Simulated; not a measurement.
# ZnSe: response to strain

Consider ZnSe in the zinc blende structure (space group F-43m, No. 216; a = 5.666 Å). Axes: x, y, z lie along the cube axes.

Strains are applied to the cell and any free atomic positions relax; under biaxial strain the out-of-plane vector relaxes too.

Method: r2SCAN, PAW, cutoff 500 eV, no spin-orbit coupling.

Candidates:
(a) biaxial strain −1.50 %, plane normal [001], relaxed out of plane
(b) biaxial strain −3.00 %, plane normal [001], relaxed out of plane
(c) biaxial strain −2.50 %, plane normal [001], relaxed out of plane
(d) biaxial strain −2.00 %, plane normal [001], relaxed out of plane
(e) biaxial strain −0.50 %, plane normal [001], relaxed out of plane

Notes on the quantities. energy relative to the base: free energy F.

Q: Order them by energy relative to the base, lowest first.

A: (e) biaxial strain −0.50 %, plane normal [001], relaxed out of plane (+0.3 meV/atom), (a) biaxial strain −1.50 %, plane normal [001], relaxed out of plane (+2.7 meV/atom), (d) biaxial strain −2.00 %, plane normal [001], relaxed out of plane (+4.8 meV/atom), (c) biaxial strain −2.50 %, plane normal [001], relaxed out of plane (+7.6 meV/atom), (b) biaxial strain −3.00 %, plane normal [001], relaxed out of plane (+11 meV/atom)

Whether these cells are dynamically stable was not tested.
